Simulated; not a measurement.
A structure of 3C silicon carbide (1 1 1) on wurtzite GaN (1 0 0) (film strained to the substrate, started from cuts of the bulks and a machine-learned relaxation; slabs Ga10N10 and C10Si10, which can lie off the formulas) off equilibrium:

```yaml
crystal:
  lattice:
    - [5.24310, 0.00000, 0.03945]
    - [0.00000, 3.21848, -0.04996]
    - [-1.53113, -0.17170, 27.49112]
  atoms:
    - { symbol: Ga, position: [0.49688, 0.47832, 0.07159] }
    - { symbol: Ga, position: [0.99826, 0.96798, 0.03620] }
    - { symbol: N, position: [0.87595, 0.47566, 0.07186] }
    - { symbol: N, position: [0.36101, 0.97248, 0.04228] }
    - { symbol: Ga, position: [0.52967, 0.00035, 0.17324] }
    - { symbol: Ga, position: [0.02283, 0.49334, 0.13951] }
    - { symbol: N, position: [0.90569, 0.99990, 0.17335] }
    - { symbol: N, position: [0.39735, 0.49400, 0.14057] }
    - { symbol: Ga, position: [0.55296, 0.52243, 0.27386] }
    - { symbol: Ga, position: [0.04558, 0.01552, 0.24073] }
    - { symbol: N, position: [0.92862, 0.52214, 0.27503] }
    - { symbol: N, position: [0.42102, 0.01601, 0.24090] }
    - { symbol: Ga, position: [0.57296, 0.04505, 0.37444] }
    - { symbol: Ga, position: [0.06811, 0.54027, 0.34206] }
    - { symbol: N, position: [0.94946, 0.04844, 0.37765] }
    - { symbol: N, position: [0.44201, 0.53869, 0.34132] }
    - { symbol: Ga, position: [0.49342, 0.56881, 0.48147] }
    - { symbol: Ga, position: [0.08945, 0.08233, 0.44372] }
    - { symbol: N, position: [0.09688, 0.59915, 0.48478] }
    - { symbol: N, position: [0.46138, 0.06317, 0.44045] }
    - { symbol: C, position: [0.72870, 0.49831, 0.53535] }
    - { symbol: C, position: [0.97505, 0.63923, 0.52916] }
    - { symbol: C, position: [0.28510, 0.32320, 0.61290] }
    - { symbol: C, position: [0.78847, 0.85715, 0.62271] }
    - { symbol: C, position: [0.96240, 0.36490, 0.71030] }
    - { symbol: C, position: [0.45310, 0.85781, 0.70813] }
    - { symbol: C, position: [0.63182, 0.38074, 0.80000] }
    - { symbol: C, position: [0.13369, 0.88194, 0.80116] }
    - { symbol: C, position: [0.30583, 0.40199, 0.89125] }
    - { symbol: C, position: [0.81197, 0.90296, 0.89189] }
    - { symbol: Si, position: [0.10521, 0.80820, 0.59425] }
    - { symbol: Si, position: [0.63616, 0.35707, 0.59749] }
    - { symbol: Si, position: [0.79494, 0.86127, 0.68943] }
    - { symbol: Si, position: [0.29037, 0.35137, 0.68420] }
    - { symbol: Si, position: [0.46520, 0.87616, 0.77709] }
    - { symbol: Si, position: [0.96992, 0.37754, 0.77856] }
    - { symbol: Si, position: [0.14244, 0.89754, 0.86950] }
    - { symbol: Si, position: [0.64577, 0.39813, 0.86787] }
    - { symbol: Si, position: [0.72886, 0.92166, 0.95747] }
    - { symbol: Si, position: [0.37818, 0.42187, 0.95754] }
```

Computed with PBE (plane waves to 420 eV, PAW). Scalar-relativistic, without spin–orbit coupling; the runs are not spin-polarised. Its k-point mesh 5×7×1, Fermi–Dirac width 0.05 eV.

Task: What forces act on the atoms (eV/Å, in the order given), and what is the pressure?

Result: 
| atom | Fx | Fy | Fz |
|---|---|---|---|
| Ga1 | 0.543 | -0.053 | 0.290 |
| Ga2 | -0.748 | 0.017 | 0.511 |
| N3 | -0.021 | -0.025 | -0.217 |
| N4 | 0.082 | 0.203 | -0.449 |
| Ga5 | -0.006 | -0.008 | -0.147 |
| Ga6 | -0.182 | -0.019 | -0.346 |
| N7 | 0.007 | 0.002 | 0.206 |
| N8 | 0.047 | 0.034 | 0.039 |
| Ga9 | -0.138 | 0.000 | -0.007 |
| Ga10 | -0.031 | -0.006 | -0.142 |
| N11 | 0.026 | 0.027 | 0.072 |
| N12 | 0.044 | 0.007 | 0.077 |
| Ga13 | -0.018 | 0.034 | 0.325 |
| Ga14 | -0.046 | 0.022 | 0.145 |
| N15 | -0.078 | 0.010 | -0.297 |
| N16 | 0.104 | 0.009 | -0.059 |
| Ga17 | 0.105 | -0.075 | -1.231 |
| Ga18 | -0.218 | 0.145 | -0.624 |
| N19 | -0.198 | 0.135 | 0.657 |
| N20 | 0.340 | -0.141 | 0.030 |
| C21 | 0.270 | -0.172 | -0.181 |
| C22 | -0.918 | -0.553 | 0.685 |
| C23 | 0.346 | -0.221 | 0.496 |
| C24 | 0.230 | 0.119 | -0.039 |
| C25 | -0.009 | 0.006 | 0.087 |
| C26 | 0.225 | 0.015 | 0.098 |
| C27 | 0.174 | 0.025 | -0.465 |
| C28 | -0.002 | 0.018 | -0.025 |
| C29 | 0.313 | -0.069 | -0.833 |
| C30 | -0.433 | -0.031 | -0.481 |
| Si31 | 0.233 | 0.348 | -0.342 |
| Si32 | -0.321 | 0.311 | 0.054 |
| Si33 | -0.063 | 0.115 | -0.137 |
| Si34 | 0.026 | -0.112 | 0.074 |
| Si35 | -0.220 | -0.052 | 0.094 |
| Si36 | 0.042 | 0.033 | -0.051 |
| Si37 | 0.051 | 0.030 | 0.165 |
| Si38 | -0.366 | -0.041 | 0.215 |
| Si39 | 0.875 | 0.022 | 0.755 |
| Si40 | -0.065 | -0.104 | 0.996 |

Pressure: 0.61 GPa.
